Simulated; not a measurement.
Pulling apart bcc Ta on a (110) plane

A periodic column of 6 atoms of bcc Ta on a (110) plane, 14.1 Å high with a cross-section of 7.79 Å², is opened rigidly by δ between two planes (Ta and Ta) that lie 2.35 Å apart in the crystal; no atom relaxes. E is the energy per area over the closed crystal. It reaches 4.78 J/m² at δ = 3.5 Å and 4.856 J/m² at 7 Å, which is taken as W, the work of separation into unrelaxed faces. Rose's binding relation, made for metals, has E = W·[1 - (1 + t)·exp(-t)] with t = δ/λ, so each row gives a t, and t should be a line through zero in δ. At large t a small error in W moves t much: 1 % in W is about 0.05 at t = 3. All values below come from PBE (plane waves to 420 eV, PAW). All rows share a 15×15×3 k mesh and Fermi-Dirac smearing of 0.1 eV (energies taken to zero smearing), without spin polarisation or spin-orbit coupling.

```
δ (Å)     t  E (J/m²)
-----  ----  --------
0.30   0.43     0.335
0.45   0.66     0.686
0.60   0.90     1.097
0.80   1.22     1.673
1.00   1.55     2.230
1.70      ?         ?
```

### Question
Using a straight line, estimate the missing t at δ = 1.70 from the other rows, showing the fit.

### Answer
With u = δ - 0.63, the rows have u = -0.33000, -0.18000, -0.03000, 0.17000, 0.37000. Means: u 0, t 0.952. About the means, the sum of products is 0.49320 and the sum of squares of u is 0.30800; the slope is their ratio. Least squares gives t = 0.952 + 1.601·u. Residuals (row less fit): 0.006, -0.004, -0.004, -0.004, 0.006; standard error 0.006 (degrees of freedom: 3). The slope gives λ = 0.62 Å, and the line's value at δ = 0 is -0.06, where the relation has zero. The relation's largest opening stress is W/(e·λ) = 4.856/(2.718 × 0.62) × 10 = 29 GPa; the steepest step between computed openings has 29 GPa. At the withheld row, u = 1.07000, so t = 0.952 + 1.601 × 1.07000 = 2.665. The calculation gives 2.74, 0.075 above the prediction (3.2 % of the range of t in the table). The row lies outside the fitted rows, so this is an extrapolation.

 Openings of 0.15, 1.3, 2.2 and 2.8 Å were run too and aren't shown. Only series are tabulated where E rises all the way to W of 0.6 J/m² or more and the shown t lie near a line through zero, so the table doesn't show how often the relation holds.

In energy, the predicted t means E = 4.856 × [1 - (1 + 2.67)·exp(-2.67)] = 3.62 J/m², against 3.69 J/m² from the run.

Each row is one calculation, so residuals can be the form's limits or numerical noise.
